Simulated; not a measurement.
Base system: ZnS in the wurtzite structure (space group P6_3mc, No. 186; a = 3.845 Å, c = 6.306 Å). Axes: x lies along a and z along c of the hexagonal cell.

Computed with PBE, no SOC, earlier PAW set.

It is then changed as follows: uniaxial strain ε_xx = +4.55 %, all other strain components held at zero, atoms relaxed at fixed cell.

**Question.** Predict the stress tensor and what it implies for the stiffness.

**Answer.** Stress of the strained cell less that of the base (GPa, compression positive):
```
  -4.73    0.00    0.00
   0.00   -2.05    0.00
   0.00    0.00   -1.54
```

Then −Δσ_ii/ε with ε = 0.0455 gives secant stiffness values (nonlinear terms included at this strain): C11 ≈ 104 GPa, C12 ≈ 45 GPa and C13 ≈ 34 GPa.

As a check, the harmonic strain energy −½ V₀ Δσ:ε is 14 meV/atom; the computed energy rise is 14 meV/atom.

Stability against distortions was not tested.
